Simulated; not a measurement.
The reference is HgS in the zinc blende structure (space group F-43m, No. 216).

```yaml
crystal:
  lattice:
    - [0.00000, 2.99589, 2.99589]
    - [2.99589, 0.00000, 2.99589]
    - [2.99589, 2.99589, 0.00000]
  atoms:
    - { symbol: S, position: [0.25000, 0.25000, 0.25000] }
    - { symbol: Hg, position: [0.00000, 0.00000, 0.00000] }
```

Cartesian axes are those of the cell as printed.

Calculations: PBE, without spin-orbit coupling.

Before the change:

```
Property   Result
--------  -------
Pressure  0.0 GPa
```

Modification: the cell is stretched by 4.91 % along y with no lateral relaxation, atoms relaxed at fixed cell.

### Question
What does the calculation give for the energy relative to the base and pressure after the change?

### Answer
The energy goes up by 12 meV/atom; the pressure (mean of the normal stresses, compression positive) goes from zero to -2.2 GPa.

A case with no gap was solved on a k-mesh chosen for an insulator, which is coarse for it. The cells carry an imposed strain or load. Stability against distortions was not tested. The final runs are not spin-polarised.
